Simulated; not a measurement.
Starting structure for Cl on the 1x1 (100) surface of rock-salt TiC (cut with top plane C + Ti), one in a 2x1 cell, started at the site 'top Ti'.

Host crystal: rock-salt TiC, a metal or without a clear band gap (PBE).

```xyz
17
Lattice="6.1278 0.0000 0.0000 0.0000 3.0639 0.0000 0.0000 0.0000 25.5000" Properties=species:S:1:pos:R:3 pbc="T T T"
C      0.0000     0.0000     9.4610
C      3.0639     0.0000     9.4610
Ti     1.5320     1.5320     9.5815
Ti     4.5959     1.5320     9.5815
C      1.5320     1.5320    11.6665
C      4.5959     1.5320    11.6665
Ti     0.0000     0.0000    11.6842
Ti     3.0639     0.0000    11.6842
C      0.0000     0.0000    13.8335
C      3.0639     0.0000    13.8335
Ti     1.5320     1.5320    13.8158
Ti     4.5959     1.5320    13.8158
C      1.5320     1.5320    16.0390
C      4.5959     1.5320    16.0390
Ti     0.0000     0.0000    15.9185
Ti     3.0639     0.0000    15.9185
Cl     3.0639     0.0000    18.5990
```

Calculation: PBE (plane waves to 420 eV, PAW).

Set-up: 17 atoms, 6.6 Å thick at the start under the adsorbate (thin: gaps and levels are the slab's own); mesh 5x10x1; 0.1 eV smearing; dipole correction on; 8 atoms held, the rest relaxed; start symmetry kept, larger cells not searched; no spin, no spin-orbit, no U, no dispersion correction. Held atoms (counted from 1): 1, 2, 3, 4, 5, 6, 7, 8.

Problem. Which atoms move most when this structure relaxes, how far, and what energy is gained?

Solution. the energy falls by 0.37 eV. At the end it is bonded to Ti. In PBE it is, or lies within 0.03 eV of, the lowest of the starts that converged. Moves over a fifth of the largest (Å, atoms counted from 1):

| atom | Δx | Δy | Δz |
|---|---|---|---|
| Ti16 | 0.00 | 0.00 | 0.23 |
| Cl17 | 0.00 | 0.00 | -0.15 |
| C13 | -0.03 | 0.00 | -0.05 |
| C14 | 0.03 | 0.00 | -0.05 |

Path of the relaxation:

```csv
step,E − E_final (eV),largest force component (eV/Å)
1,0.374,2.217
2,0.152,1.112
3,0.035,0.644
4,0.005,0.207
5,0.000,0.027
6,0.000,0.027
```
